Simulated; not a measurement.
## CsSnI3: pressure series

The reference is CsSnI$_{3}$ in the cubic perovskite structure (space group Pm-3m, No. 221; a = 6.224 Å).

Cell and atoms are relaxed at each pressure.

Method: r2SCAN, no SOC.

Computed cases, in order: pressure −2 GPa; pressure −1 GPa; 0 GPa (base); pressure 3 GPa; pressure 7 GPa; pressure 15 GPa; pressure 30 GPa; pressure 50 GPa; pressure 75 GPa; pressure 100 GPa.

Problem. Between which two neighbouring cases does the band gap open or close?

Solution. Between 0 GPa (base) (0.46 eV) and pressure 3 GPa (zero). The whole series: pressure −2 GPa: 1.14 eV; pressure −1 GPa: 0.76 eV; 0 GPa (base): 0.46 eV; pressure 3 GPa: zero; pressure 7 GPa: zero; pressure 15 GPa: zero; pressure 30 GPa: zero; pressure 50 GPa: zero; pressure 75 GPa: zero; pressure 100 GPa: zero.

The mesh was chosen for an insulator and is coarse for the gapless case. Spin-orbit coupling, missing from the scalar runs, can matter with I. Load acts through the strain it causes; cell and atoms are relaxed under it. Whether these cells are dynamically stable was not tested. Competing high-pressure phases were not computed. All final runs are without spin polarisation. Many cubic perovskites are stable only at high temperature; tilts and polar distortions were not tested. A zero or small gap of CsSnI3 under pressure 3 GPa, CsSnI3 under pressure 7 GPa, CsSnI3 under pressure 15 GPa and CsSnI3 under pressure 30 GPa can be the functional's error rather than a property of the material.
